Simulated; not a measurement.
# Te: carrier doping

Start from Te (space group P3_121, No. 152; a = 4.6241 Å, c = 5.9034 Å; made of chains).

Carriers are added with a uniform background; the cell is held fixed, but the atoms are relaxed anew at each doping, so the gaps include their shifts; the Fermi–Dirac width is that of 300 K.

Calculations: DFT with r2SCAN, PAW potentials and a 500 eV plane-wave cutoff, scalar-relativistic without spin-orbit coupling.

Notes on the quantities. Fermi level from band edge: Fermi level relative to the doped band's edge (positive inside the band; to 0.05 eV).

```csv
change,Fermi level from band edge,gap between the host's bands
undoped,–,0.55 eV
electrons 1.5×10^21 cm⁻³,+0.40 eV,0.54 eV
electrons 3.0×10^21 cm⁻³,+0.35 eV,0.52 eV
electrons 7.0×10^21 cm⁻³,–,zero
holes 1.5×10^21 cm⁻³,+0.25 eV,0.56 eV
holes 3.0×10^21 cm⁻³,+0.40 eV,0.56 eV
holes 7.0×10^21 cm⁻³,___,___
```

**Question.** Some entries are withheld; estimate them.

**Answer.** 
- holes 7.0×10^21 cm⁻³, Fermi level from band edge: +0.70 eV
- holes 7.0×10^21 cm⁻³, gap between the host's bands: 0.58 eV

Charged cell with a jellium background: band edges are those of the host's band count, energies are not comparable with the neutral cell, and many-body gap narrowing is missing. Spin-orbit coupling, missing from the scalar runs, can matter with Te. No phonon test of stability was made. No dispersion term is included, though the crystal is made of layers, chains or molecules, so its spacings can come out too wide.
